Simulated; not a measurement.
What uniaxial strain ε_xx = +1.80 % does to AlN

Consider AlN in the wurtzite structure (space group P6_3mc, No. 186; a = 3.130 Å, c = 5.018 Å). Axes: x lies along a and z along c of the hexagonal cell.

Now apply this change: uniaxial strain ε_xx = +1.80 %, all other strain components held at zero; the atoms relax in the strained cell.

Computed with PBE/PAW, scalar-relativistic without spin-orbit coupling. Settings: 12×12×7 k-points, 0.05 eV Fermi–Dirac smearing.

| quantity | base | changed | shift |
|---|---|---|---|
| volume per atom | 10.65 Å³ | 10.84 Å³ | +0.19 Å³ |
| space group | P6_3mc (No. 186) | Cmc2_1 (No. 36) | – |
| shortest interatomic distance | 190.2 pm | 191.1 pm | +0.9 pm |
| energy relative to the base (free energy F) | 0 meV/atom | +3.9 meV/atom | +3.9 meV/atom |
| band gap | 4.03 eV | 3.84 eV | -0.198 eV |
| gap character | direct at Γ | direct at Γ | – |
| electron mass | – | 0.28 mₑ along x, 0.29 mₑ along y, 0.28 mₑ along z (at Γ) | – |
| valence-band top at Γ (three highest levels, from the VBM) | 0.00, -0.20, -0.20 eV | 0.00, -0.21, -0.32 eV | – |
| largest internal atomic displacement | – | 0.010 Å | – |
| stress (xx, yy, zz, yz, xz, xy; compression positive) | – | (-6.43, -2.21, -1.67, 0.00, 0.00, 0.00) GPa | – |

Masses are band curvatures over ±0.01 Å⁻¹ around the edge. Stability against distortions was not tested. k-point labels follow each cell's own Brillouin zone.
